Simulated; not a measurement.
Consider GaP in the zinc blende structure (space group F-43m, No. 216; a = 5.506 Å).

The other end (x = 1) is InP in the zinc blende structure (space group F-43m, No. 216): 26.46 Å³/atom, gap 0.44 eV.

The values are results of plane-wave PAW DFT at the PBE level (unnamed code 420 eV), no spin-orbit coupling, not measurements.

Before the change:

| Quantity | Result |
|---|---|
| Electron mass | 0.10 mₑ (at Γ) |
| Valence-band top at Γ | 0.00, 0.00, 0.00 eV |
| Gap character | direct at Γ |

Now apply this change: In replaces 50.0 % of the Ga, ordered in a cell of 8 atoms (starting symmetry P-4m2) and fully relaxed.

Starting cell:

```xyz
8
Lattice="0.0000 -2.8709 -2.8709 0.0000 -2.8709 2.8709 -11.4835 0.0000 0.0000" Properties=species:S:1:pos:R:3 pbc="T T T"
P     -7.1772    -4.3063     1.4354
P     -4.3063    -1.4354     1.4354
P     -1.4354    -1.4354    -1.4354
P    -10.0480    -1.4354     1.4354
In     0.0000     0.0000     0.0000
In    -8.6126    -2.8709     0.0000
Ga    -5.7417     0.0000     0.0000
Ga    -2.8709    -2.8709     0.0000
```

How does this affect the mean first-shell distances?

The mean first-shell distances is Ga–P 2.418 Å (end compound 2.384 Å), In–P 2.551 Å (end compound 2.581 Å).

Estimate the effect on the electron mass.

The electron mass becomes 0.071 mₑ along c, 0.063 mₑ across (at Γ) (base: 0.10 mₑ (at Γ)).

What does the calculation give for the valence-band top at Γ after the change?

The valence-band top at Γ (three highest levels, from the VBM) becomes 0.00, 0.00, -0.13 eV (base: 0.00, 0.00, 0.00 eV).

Estimate the effect on the gap character.

The gap character (in this cell's own zone, which can be folded) is still direct at Γ.

These are small ordered cells, not random alloys; other orderings at the same x differ. Effective masses come from finite differences of ±0.01 Å⁻¹. No phonon test of stability was made. The real GaP has an indirect gap at ambient pressure; PBE orders its close-lying valleys differently. Labels are those of the standard path for the cell's own space group.
